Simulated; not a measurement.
# A worked fit of the energy against the cutoff, with one run withheld: LaB₆ (P4mm, 7 atoms in the cell)

```
LaB6
1.0
    4.14752     0.00000     0.00000
    0.00000     4.14752     0.00000
    0.00000     0.00000     4.14752
La B
1 6
Direct
  0.00000   0.00000   0.01205
  0.80100   0.50000   0.50000
  0.50000   0.19900   0.50000
  0.50000   0.80100   0.50000
  0.19900   0.50000   0.50000
  0.50000   0.50000   0.80100
  0.50000   0.50000   0.19900
```

Computed with PBE, PAW files (plane waves).

Base settings: basis.ecutwfc = 420 eV; kpoints.mp_grid.grid = 8 8 8; hamiltonian.xc = pbe; hamiltonian.pseudopotentials = {kind: paw} (the program's default PAW files); scf.occupations.method = fermi_dirac; scf.occupations.width = 0.1 eV.

The last step of the ladder, which sets the zero, is basis.ecutwfc = 1010 eV.

The starting cell has typed, rounded lattice constants, without a prior relaxation at this level. Its lattice was rescaled by up to half a per cent. One atom was moved a little off its site on purpose.

An empirical form for the window shown: the miss falls exponentially with the largest wave vector, which goes as √cutoff: ln(ΔF) = a + b·√cutoff.

```
basis.ecutwfc  √cutoff (√eV)  F less the last step's (meV/atom)  ln of it
-------------  -------------  ---------------------------------  --------
190 eV                13.784                             716.71     6.575
210 eV                14.491                                  ?         ?
230 eV                15.166                             280.09     5.635
250 eV                15.811                             174.15     5.160
295 eV                17.176                              53.27     3.975
```

Fit the line to the 4 rows given and predict the withheld one.

Means: x̄ = 15.484, ȳ = 5.3363. Σ(x − x̄)(y − ȳ) = -4.562 and Σ(x − x̄)² = 5.961, so b = -0.7653 and a = ȳ − b·x̄ = 17.186; ΔF halves for each 0.91 in √cutoff. The largest residual of the fitted rows is 0.074. At x = 14.491 the line gives 6.096, that is 444 meV/atom. The run gave 441.70 meV/atom, a miss of 2.30 meV/atom (1 %). The table is a window of a longer ladder. The rows were chosen because the form fits them, the withheld one included, so this shows the method and is no test of the form.

Left out of this page: 10 runs of the series outside the window shown, repeating another row's setting, or not comparable.

Keys are those of the program.
